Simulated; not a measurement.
A structure of (PbSe)7/(PbTe)3 rock salt (001) superlattice on PbSe off equilibrium:

```xyz
20
Lattice="4.3973 0.0000 0.0000 0.0000 4.3973 0.0000 0.0000 0.0000 31.9660" Properties=species:S:1:pos:R:3 pbc="T T T"
Pb     0.0000     0.0000     0.0000
Se     2.1987     2.1987     0.0000
Pb     2.1987     2.1987     3.1073
Se     0.0000     0.0000     3.1073
Pb     0.0000     0.0000     6.2146
Se     2.1987     2.1987     6.2146
Pb     2.1987     2.1987     9.3219
Se     0.0000     0.0000     9.3219
Pb     0.0000     0.0000    12.4291
Se     2.1987     2.1987    12.4291
Pb     2.1987     2.1987    15.5364
Se     0.0000     0.0000    15.5364
Pb     0.0000     0.0000    18.6437
Se     2.1987     2.1987    18.6437
Pb     2.1987     2.1987    21.8999
Te     0.0000     0.0000    21.8999
Pb     0.0000     0.0000    25.3049
Te     2.1987     2.1987    25.3049
Pb     2.1987     2.1987    28.7099
Te     0.0000     0.0000    28.7099
```

Calculation: PBE (plane waves to 420 eV, PAW). Scalar-relativistic, without spin–orbit coupling. Its k-point mesh 7×7×1, Fermi–Dirac width 0.01 eV.

What forces act on the atoms (eV/Å, in the order given), and what is the pressure?


```json
[
 {"atom": "Pb1", "Fx": "0.000", "Fy": "0.000", "Fz": "0.109"},
 {"atom": "Se2", "Fx": "0.000", "Fy": "0.000", "Fz": "-0.186"},
 {"atom": "Pb3", "Fx": "0.000", "Fy": "0.000", "Fz": "-0.044"},
 {"atom": "Se4", "Fx": "0.000", "Fy": "0.000", "Fz": "-0.015"},
 {"atom": "Pb5", "Fx": "0.000", "Fy": "0.000", "Fz": "-0.004"},
 {"atom": "Se6", "Fx": "0.000", "Fy": "0.000", "Fz": "0.008"},
 {"atom": "Pb7", "Fx": "0.000", "Fy": "0.000", "Fz": "0.000"},
 {"atom": "Se8", "Fx": "0.000", "Fy": "0.000", "Fz": "0.000"},
 {"atom": "Pb9", "Fx": "0.000", "Fy": "0.000", "Fz": "0.004"},
 {"atom": "Se10", "Fx": "0.000", "Fy": "0.000", "Fz": "-0.008"},
 {"atom": "Pb11", "Fx": "0.000", "Fy": "0.000", "Fz": "0.044"},
 {"atom": "Se12", "Fx": "0.000", "Fy": "0.000", "Fz": "0.015"},
 {"atom": "Pb13", "Fx": "0.000", "Fy": "0.000", "Fz": "-0.109"},
 {"atom": "Se14", "Fx": "0.000", "Fy": "0.000", "Fz": "0.186"},
 {"atom": "Pb15", "Fx": "0.000", "Fy": "0.000", "Fz": "-0.063"},
 {"atom": "Te16", "Fx": "0.000", "Fy": "0.000", "Fz": "0.207"},
 {"atom": "Pb17", "Fx": "0.000", "Fy": "0.000", "Fz": "0.000"},
 {"atom": "Te18", "Fx": "0.000", "Fy": "0.000", "Fz": "0.000"},
 {"atom": "Pb19", "Fx": "0.000", "Fy": "0.000", "Fz": "0.063"},
 {"atom": "Te20", "Fx": "0.000", "Fy": "0.000", "Fz": "-0.207"}
]
```

Pressure: 1.42 GPa.
